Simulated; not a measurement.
Band edges of zincblende BAs (F-43m) under biaxial stress in the (001) plane

Cell and atoms are relaxed with PBEsol to each stress (compression positive); bands and masses by PBE with spin-orbit coupling, rigid bands (plane waves, PAW). Strains are changes of length against the unloaded cell.

```
CELL_PARAMETERS angstrom
      0.00000     2.38394     2.38394
      2.38394     0.00000     2.38394
      2.38394     2.38394     0.00000
ATOMIC_POSITIONS crystal
  B  0.00000 0.00000 0.00000
  As 0.25000 0.25000 0.25000
```

```tsv
stress (GPa)	strain [001] (%)	strain [100] (%)	gap (eV)	mₑ* [001]	mₑ* [100]	mₕ* [001]	mₕ* [100]
-9.60	-1.84	3.51	0.461	1.05	0.23	0.26	0.25
-6.40	-1.16	2.23	0.700	1.07	0.23	0.29	0.27
-3.20	-0.55	1.07	0.922	1.09	0.23	0.34	0.31
0	0	0	1.116	0.31	0.31	0.35	0.35
3.20	0.51	-0.99	0.986	0.23	0.37	0.30	0.35
6.40	0.98	-1.91	0.863	0.23	0.37	0.26	0.34
9.60	1.42	-2.77	0.745	0.23	0.37	0.24	0.33
```

[001] is the normal of the loaded plane; [010] strains as [100]. Masses are conductivity masses at 300 K in electron masses.

Q: From the two loads next to zero, find the biaxial modulus and the ratio of out-of-plane to in-plane strain.

A: Between -3.20 and 3.20 GPa the strain along [100] changes by -2.06 % and that along [001] by 1.06 %. The modulus is 6.40/0.0206 = 310 GPa and the ratio of the strains 0.51 (PBEsol, atoms relaxed). For a cubic (001) plane the ratio is 2C₁₂/C₁₁ and the modulus C₁₁ + C₁₂ − 2C₁₂²/C₁₁, which gives C₁₁ ≈ 280 GPa and C₁₂ ≈ 71 GPa.

Q: Is the response still linear at the largest tension?

A: The modulus predicts 3.09 % at -9.60 GPa; the table has 3.51 %, so the crystal is softer there.

Q: How fast does the gap move on either side of zero load?

A: Under tension, (0.922 − 1.116) eV over -3.20 GPa = 61 meV/GPa, or about -18 eV per unit strain; under compression, (0.986 − 1.116) eV over 3.20 GPa = -41 meV/GPa, or about 13 eV per unit strain. The two slopes part by 102 meV/GPa; gaps are resolved to about 0.01 eV, which allows 6 meV/GPa, so they differ, even in sign: the gap has a turning point near zero load.

Q: Take the carrier density and the relaxation time as fixed, so that ρ ∝ m*. What gauge factor (Δρ/ρ)/ε follows for current along [100] at the loads next to zero?

A: electrons at -3.20 GPa: (0.23/0.31 − 1)/0.0107 ≈ -24; holes at -3.20 GPa: (0.31/0.35 − 1)/0.0107 ≈ -11; electrons at 3.20 GPa: (0.37/0.31 − 1)/-0.0099 ≈ -20. These are means over a finite load; the small-strain gauge factor differs, most where the load has already emptied the upper valleys or bands. Holes at 3.20 GPa aren't listed, since their mass along [100] doesn't move within the table's digits. The change of shape, which adds a term of order 1 to 2, and that of the scattering between valleys or bands are left out.

Masses are those of dilute carriers in rigid bands with one relaxation time, without polarons. Third decimals of gaps are kept for the arithmetic. Every relaxation keeps the zincblende phase (space group I-4m2 under this load), so a transition, a distortion that breaks the symmetry or fracture can't show.
